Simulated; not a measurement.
A structure of (Na,Li)NbO3 alloy cell LiNa3Nb4O12 (perovskite start) off equilibrium:

```yaml
crystal:
  lattice:
    - [3.91594, 4.03388, -0.01988]
    - [-3.97390, 4.09256, -0.03152]
    - [0.01132, -0.05097, 7.94625]
  atoms:
    - { symbol: Li, position: [0.09858, 0.13082, 0.98371] }
    - { symbol: Na, position: [0.01478, 0.02508, 0.49062] }
    - { symbol: Na, position: [0.52028, 0.53475, 0.99100] }
    - { symbol: Na, position: [0.51123, 0.52313, 0.48559] }
    - { symbol: Nb, position: [0.50383, 0.00960, 0.23929] }
    - { symbol: Nb, position: [0.51345, 0.01246, 0.74666] }
    - { symbol: Nb, position: [0.00788, 0.51264, 0.24587] }
    - { symbol: Nb, position: [0.00697, 0.51186, 0.73895] }
    - { symbol: O, position: [0.41788, 0.96367, 0.00552] }
    - { symbol: O, position: [0.55124, 0.00667, 0.50693] }
    - { symbol: O, position: [0.05949, 0.48178, 0.00666] }
    - { symbol: O, position: [0.93179, 0.45998, 0.50576] }
    - { symbol: O, position: [0.23554, 0.73260, 0.29893] }
    - { symbol: O, position: [0.25834, 0.71257, 0.71110] }
    - { symbol: O, position: [0.72934, 0.23782, 0.21398] }
    - { symbol: O, position: [0.72260, 0.25014, 0.79835] }
    - { symbol: O, position: [0.22540, 0.22354, 0.27709] }
    - { symbol: O, position: [0.21405, 0.20775, 0.74423] }
    - { symbol: O, position: [0.72564, 0.72377, 0.23937] }
    - { symbol: O, position: [0.74749, 0.74004, 0.78142] }
```

All values below come from PBE (plane waves to 420 eV, PAW). Spin–orbit coupling is left out; the runs are not spin-polarised. Its k-point mesh 4×4×3, Fermi–Dirac width 0.01 eV.

What forces act on the atoms (eV/Å, in the order given), and what is the pressure?


```csv
atom,Fx,Fy,Fz
Li1,0.048,-0.006,-0.081
Na2,0.007,-0.036,0.050
Na3,-0.003,-0.056,0.001
Na4,-0.014,-0.019,0.013
Nb5,-0.220,0.245,-0.253
Nb6,-0.141,0.305,-0.011
Nb7,0.069,0.251,-0.024
Nb8,0.044,0.228,-0.160
O9,-0.002,0.190,0.217
O10,-0.049,-0.034,0.234
O11,-0.162,-0.036,0.235
O12,-0.020,0.214,0.204
O13,-0.035,-0.449,-0.147
O14,-0.080,-0.511,0.060
O15,0.080,-0.466,0.081
O16,0.057,-0.462,-0.181
O17,0.109,0.189,-0.039
O18,0.124,0.118,-0.032
O19,0.109,0.175,-0.045
O20,0.080,0.158,-0.123
```

Pressure: -4.28 GPa.
